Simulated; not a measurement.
# As interstitial (zinc-blende BAs host)

Level of theory: PBE, PAW (plane waves to 420 eV). A 2×2×2 supercell of 64 sites was used; the energies come from a 2×2×2 shifted sampling of its zone. Site at the start: void with 4As nearest. Finite-size correction: monopole term and site-potential alignment. Dielectric constants: PBE linear response of the host. Host gap at this level: 1.20 eV. These values are not converged in cell size to better than tenths of an eV. The semilocal functional narrows the gap, so deep levels can fall outside it. Spin–orbit coupling is left out. Each state is the lowest found from its start.

The name describes the start; the neighbours show where the added atom ended. Each list of neighbours stops at its own distance, so its length is no coordination number: at charge 0, a further As lies at 2.75 Å.

```
charge         moment (μB)  largest move off a lattice site (Å)                  neighbours of the added atom at the end (Å)  image correction with alignment (eV)
------  ------------------  -----------------------------------  -----------------------------------------------------------  ------------------------------------
+2*                    1.0                                 1.17  B 1.94, B 1.97, As 2.20, As 2.88, As 2.89, As 2.94, As 2.94                                     –
+1*     not spin-polarised                                 1.11    B 1.94, B 2.05, As 2.19, As 2.63, As 2.81, B 2.83, B 2.93                                     –
0†                     1.0                                 1.13                             B 1.96, B 2.04, As 2.20, As 2.63                                  0.00
−1      not spin-polarised                                 1.16                    B 1.97, B 2.02, As 2.20, As 2.63, As 2.69                                 -0.16
−2*             fractional                                 1.15                    B 1.98, B 2.02, As 2.20, As 2.63, As 2.70                                     –
```

* At this level the carrier isn't localised at the defect: at charge +2 holes occupy the valence band; at charge +1 holes occupy the valence band; at charge −2 electrons occupy the conduction band. Such a state is shallow or no state of the defect, and this cell gives it no level.

† Not settled in this cell, so no level is given: charge 0: carriers not clearly localised.

No other site or start that was run ended lower by more than 0.1 eV.

Flagged in the runs: a doubtful potential alignment, a strain field that reaches the edge of the cell.
